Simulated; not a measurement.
Bader charge (e) of the atoms of the slab's upper half, from the top down, for a constructed model of the (100) surface of fcc Ir, a pseudomorphic layer of Mg in the host's stacking (bottom of the slab: a bare face, its two planes held).

Computed with PBE (plane waves to 420 eV, PAW).

Set-up: 7 atoms, 11.9 Å thick at the start; mesh 14x14x1; 0.1 eV smearing; dipole correction on; 2 atoms held, the rest relaxed; held to the start's symmetry, so lower structures may exist; no spin, no spin-orbit, no U. It is one candidate, not shown to be the stable structure of the face.

| atom | depth (Å) | Bader charge (e) |
|---|---|---|
| Mg7 | 0.00 | 1.21 |
| Ir6 | 1.96 | -1.23 |
| Ir5 | 3.85 | 0.03 |
| Ir4 | 5.78 | -0.01 |
